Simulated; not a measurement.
For TiGe2 (Fddd, No. 70, 6 atoms in the cell; start mp-567889), PBE-D4 (PAW) gives:

```
Item                            Value
---------------------  --------------
volume per atom         15.65 Å³/atom
enthalpy of formation  -0.511 eV/atom
```

**Question.** What does r²SCAN (plane waves, PAW) give for the same quantities?

**Answer.** 
- equilibrium volume per atom: 15.82 Å³/atom (rises by 1.1 %)
- formation enthalpy: -0.399 eV/atom (moves by +0.112 eV/atom)

Changes are worked out from the printed values.

Unless a cell is named, each level is at its own relaxed cell (PBE-D4 15.65, r²SCAN 15.82 Å³/atom).

The crystal itself was run without spin with PBE-D4, r²SCAN; a magnetic state was not tried in these runs.

Caveats: the relaxation could not lower the start's symmetry, so the cell can be a saddle point above a distorted one (PBE-D4, r²SCAN). The program's density-functional and Hartree–Fock values are scalar-relativistic unless marked +SOC, with PAW data made under PBE.

A start named mp-… is a Materials Project structure, which need not be a measured phase.
